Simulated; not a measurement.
Start of a relaxation of (SrSe)7/(PbTe)7 rock salt (110) superlattice on SrSe:

```yaml
crystal:
  lattice:
    - [4.45038, 0.00000, 0.00000]
    - [0.00000, 6.29374, 0.00000]
    - [0.00000, 0.00000, 32.24548]
  atoms:
    - { symbol: Sr, position: [0.00000, 0.00000, 0.00000] }
    - { symbol: Se, position: [0.00000, 0.50000, 0.00000] }
    - { symbol: Sr, position: [0.50000, 0.50000, 0.06901] }
    - { symbol: Se, position: [0.50000, 0.00000, 0.06901] }
    - { symbol: Sr, position: [0.00000, 0.00000, 0.13802] }
    - { symbol: Se, position: [0.00000, 0.50000, 0.13802] }
    - { symbol: Sr, position: [0.50000, 0.50000, 0.20702] }
    - { symbol: Se, position: [0.50000, 0.00000, 0.20702] }
    - { symbol: Sr, position: [0.00000, 0.00000, 0.27603] }
    - { symbol: Se, position: [0.00000, 0.50000, 0.27603] }
    - { symbol: Sr, position: [0.50000, 0.50000, 0.34504] }
    - { symbol: Se, position: [0.50000, 0.00000, 0.34504] }
    - { symbol: Sr, position: [0.00000, 0.00000, 0.41405] }
    - { symbol: Se, position: [0.00000, 0.50000, 0.41405] }
    - { symbol: Pb, position: [0.50000, 0.50000, 0.48548] }
    - { symbol: Te, position: [0.50000, 0.00000, 0.48548] }
    - { symbol: Pb, position: [0.00000, 0.00000, 0.55932] }
    - { symbol: Te, position: [0.00000, 0.50000, 0.55932] }
    - { symbol: Pb, position: [0.50000, 0.50000, 0.63317] }
    - { symbol: Te, position: [0.50000, 0.00000, 0.63317] }
    - { symbol: Pb, position: [0.00000, 0.00000, 0.70702] }
    - { symbol: Te, position: [0.00000, 0.50000, 0.70702] }
    - { symbol: Pb, position: [0.50000, 0.50000, 0.78087] }
    - { symbol: Te, position: [0.50000, 0.00000, 0.78087] }
    - { symbol: Pb, position: [0.00000, 0.00000, 0.85472] }
    - { symbol: Te, position: [0.00000, 0.50000, 0.85472] }
    - { symbol: Pb, position: [0.50000, 0.50000, 0.92857] }
    - { symbol: Te, position: [0.50000, 0.00000, 0.92857] }
```

These are PBE (plane waves to 420 eV, PAW) values and carry that method's errors. Spin–orbit coupling is left out. Its k-point mesh 7×5×1, Fermi–Dirac width 0.01 eV.

Held fixed: cell quantities a, b, angles; free forces relaxed under 0.02 eV/Å.

Task: What does it relax into, and how much energy is released?

Result: The energy falls by 0.083 eV, and the end has space group Pmmm, which the start had and the run cannot lower.

```yaml
crystal:
  lattice:
    - [4.45038, 0.00000, 0.00000]
    - [0.00000, 6.29374, 0.00000]
    - [0.00000, 0.00000, 32.43657]
  atoms:
    - { symbol: Sr, position: [0.00000, 0.00000, 0.00230] }
    - { symbol: Se, position: [0.00000, 0.50000, 0.00083] }
    - { symbol: Sr, position: [0.50000, 0.50000, 0.06922] }
    - { symbol: Se, position: [0.50000, 0.00000, 0.07007] }
    - { symbol: Sr, position: [0.00000, 0.00000, 0.13859] }
    - { symbol: Se, position: [0.00000, 0.50000, 0.13825] }
    - { symbol: Sr, position: [0.50000, 0.50000, 0.20702] }
    - { symbol: Se, position: [0.50000, 0.00000, 0.20702] }
    - { symbol: Sr, position: [0.00000, 0.00000, 0.27545] }
    - { symbol: Se, position: [0.00000, 0.50000, 0.27579] }
    - { symbol: Sr, position: [0.50000, 0.50000, 0.34482] }
    - { symbol: Se, position: [0.50000, 0.00000, 0.34398] }
    - { symbol: Sr, position: [0.00000, 0.00000, 0.41175] }
    - { symbol: Se, position: [0.00000, 0.50000, 0.41322] }
    - { symbol: Pb, position: [0.50000, 0.50000, 0.48313] }
    - { symbol: Te, position: [0.50000, 0.00000, 0.48720] }
    - { symbol: Pb, position: [0.00000, 0.00000, 0.56055] }
    - { symbol: Te, position: [0.00000, 0.50000, 0.55818] }
    - { symbol: Pb, position: [0.50000, 0.50000, 0.63264] }
    - { symbol: Te, position: [0.50000, 0.00000, 0.63373] }
    - { symbol: Pb, position: [0.00000, 0.00000, 0.70702] }
    - { symbol: Te, position: [0.00000, 0.50000, 0.70702] }
    - { symbol: Pb, position: [0.50000, 0.50000, 0.78141] }
    - { symbol: Te, position: [0.50000, 0.00000, 0.78032] }
    - { symbol: Pb, position: [0.00000, 0.00000, 0.85350] }
    - { symbol: Te, position: [0.00000, 0.50000, 0.85587] }
    - { symbol: Pb, position: [0.50000, 0.50000, 0.93092] }
    - { symbol: Te, position: [0.50000, 0.00000, 0.92685] }
```
